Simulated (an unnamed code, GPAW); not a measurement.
A GPAW input for a self-consistent single point of CuAu (P1, 2 atoms in the cell) (DFT LDA (Perdew-Wang 92), plane waves, GPAW PAW datasets LDA (gpaw-data 1.0.1)):

```python
from ase import Atoms
from ase.units import GPa
from gpaw import GPAW, PW, FermiDirac

atoms = Atoms(['Cu', 'Au'],
              cell=[[2.850700, 0.000000, 0.000000],
                    [0.000000, 2.850700, 0.000000],
                    [0.000000, 0.000000, 3.581610]],
              scaled_positions=[[0.494514, 0.495312, 0.503467],
                                [0.005486, 0.004688, -0.003467]],
              pbc=True)

calc = GPAW(mode=PW(800),
            xc='LDA',
            kpts=(9, 9, 7),
            occupations=FermiDirac(0.1),
            nbands=-8,
            convergence={'density': 1e-05},
            symmetry={'symmorphic': False, 'tolerance': 0.0005},
            maxiter=120,
            txt='-')

atoms.calc = calc

energy = atoms.get_potential_energy()
print('Energy (eV):', round(energy, 6))
forces = atoms.get_forces()
print('Forces (eV/Ang):')
print(forces.round(5))
stress = atoms.get_stress()
print('Stress (GPa, Voigt):', (stress / GPa).round(4))
```

Give the unnamed-code input for the same structure, mesh, smearing and functional.

One input that does it (others would too):

Unnamed-code input:
```yaml
# CuAu
crystal:
  lattice:
    - [2.85070000, 0.00000000, 0.00000000]
    - [0.00000000, 2.85070000, 0.00000000]
    - [0.00000000, 0.00000000, 3.58161000]
  atoms:
    - { symbol: Cu, position: [0.49451400, 0.49531200, 0.50346700] }
    - { symbol: Au, position: [0.00548600, 0.00468800, -0.00346700] }
basis:
  ecutwfc: 420.0
kpoints:
  mp_grid: { grid: [9, 9, 7] }
hamiltonian:
  xc: lda
  pseudopotentials: { paw: { folder: ./paw }, kind: paw }
scf:
  occupations: { method: fermi_dirac, width: 0.1 }
output:
  forces: true
  eigenvalues: true
  stress: true
```

Basis, cutoffs, solver keys and any potentials are the target program's own. This input uses DFT, LDA (PW92), plane waves, PAW files made with PBE. LDA parametrisations can differ slightly between programs.

The starting cell comes from a database of computed structures (which also holds hypothetical and non-ambient phases and stackings), without a prior relaxation at this level. Its atoms were displaced at random from the sites of space group no. 123.
